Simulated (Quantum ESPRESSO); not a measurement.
Habitual settings against a tight run: ZnS (P6_3mc, 8 atoms in the cell)

Self-consistent single point.

```
CELL_PARAMETERS angstrom
      3.80895     0.00000     0.00000
     -1.90447     3.29865     0.00000
      0.00000     0.00000    12.45260
ATOMIC_POSITIONS crystal
  Zn 0.66667 0.33333 0.74993
  Zn 0.33333 0.66667 0.24993
  Zn 0.00000 0.00000 0.50000
  Zn 0.00000 0.00000 0.00000
  S  0.66667 0.33333 0.93773
  S  0.33333 0.66667 0.43773
  S  0.00000 0.00000 0.68734
  S  0.00000 0.00000 0.18734
```

Level of theory: PBEsol, GBRV 1.5 ultrasoft (PBESOL) pseudopotentials (plane waves; Quantum ESPRESSO).

Base settings: ecutwfc = 50 Ry; ecutrho = 250 Ry; occupations = smearing; smearing = gauss; degauss = 0.00147 Ry; potentials = {Zn: zn_pbesol_v1.uspp.F.UPF, S: s_pbesol_v1.4.uspp.F.UPF}; K_POINTS = automatic 8 8 3 0 0 0; conv_thr = 1e-10 Ry; mixing_beta = 0.4.

Tight run (finer mesh or higher cutoff; not a proven limit): ecutwfc: 50 Ry → 70 Ry; ecutrho: 250 Ry → 350 Ry; conv_thr: 1e-10 Ry → 7.3e-11 Ry; K_POINTS: automatic 8 8 3 0 0 0 → automatic 11 11 5 0 0 0. It gave top of the valence band (on the code's own zero) 6.78 eV; gap on the k-point mesh 2.05 eV; pressure -1.42 GPa; largest force (vector length) 0.011 eV/Å.

Quick runs, as changes from the base:
- A: the base itself
- B: ecutwfc: 50 Ry → 25 Ry; ecutrho: 250 Ry → 125 Ry; smearing: gauss → mp; degauss: 0.00147 Ry → 0.019992 Ry; conv_thr: 1e-10 Ry → 7.3e-05 Ry; K_POINTS: automatic 8 8 3 0 0 0 → automatic 4 4 4 1 1 1
- C: ecutwfc: 50 Ry → 30 Ry; ecutrho: 250 Ry → 150 Ry; K_POINTS: automatic 8 8 3 0 0 0 → automatic 3 3 3 0 0 0
- D: ecutwfc: 50 Ry → 25 Ry; ecutrho: 250 Ry → 125 Ry; smearing: gauss → fd; degauss: 0.00147 Ry → 0.0099958 Ry; K_POINTS: automatic 8 8 3 0 0 0 → automatic 2 2 2 1 1 1
- E: ecutwfc: 50 Ry → 40 Ry; ecutrho: 250 Ry → 200 Ry; degauss: 0.00147 Ry → 0.019992 Ry; conv_thr: 1e-10 Ry → 7.3e-06 Ry; K_POINTS: automatic 8 8 3 0 0 0 → automatic 2 2 2 0 0 0
- F: ecutwfc: 50 Ry → 25 Ry; ecutrho: 250 Ry → 125 Ry; pseudopotentials: {Zn: zn_pbesol_v1.uspp.F.UPF, S: s_pbesol_v1.4.uspp.F.UPF} → {Zn: zn_lda_v1.uspp.F.UPF, S: s_lda_v1.4.uspp.F.UPF}; K_POINTS: automatic 8 8 3 0 0 0 → automatic 8 8 8 0 0 0 [LDA (PZ)]

Dashes: pressure of B, E, not trusted under this conv_thr with d or f elements; time of B, C, D, E, under 30 s; gap of D, left out as unsure on this mesh or at this smearing; energy of F, another energy zero.

Gaps are read on each run's own mesh, which may miss the band edges.

† marks runs with another functional, U, potentials or spin treatment: their distance from the tight run is not a convergence error alone.

The count of work is k-points × plane waves × bands × iterations; it is no time. Core times come from one kind of shared machine and are given to one figure; runs under 30 s give none.

The starting cell comes from a database of computed structures (which also holds hypothetical and non-ambient phases and stackings), without a prior relaxation at this level.

```
run  energy less tight (meV/atom)  pressure less tight (GPa)  largest miss in a force vector (eV/Å)  gap on the mesh less tight (eV)  count of work / tight  core time / tight (rough)
---  ----------------------------  -------------------------  -------------------------------------  -------------------------------  ---------------------  -------------------------
A                             7.1                      -0.12                                  0.000                           -0.001                   0.23                        0.3
B                          2749.1                          –                                  0.009                            1.110                  0.031                          –
C                           446.5                     -26.29                                  0.049                            0.007                  0.032                          –
D                          2689.3                    -135.61                                  0.065                                –                 0.0095                          –
E                           334.6                          –                                  0.251                           -0.073                  0.021                          –
F†                              –                    -136.98                                  0.004                           -0.005                   0.22                        0.2
```

Among the runs at the tight run's level, the energy misses run from 7.1 to 2749.1 meV/atom.
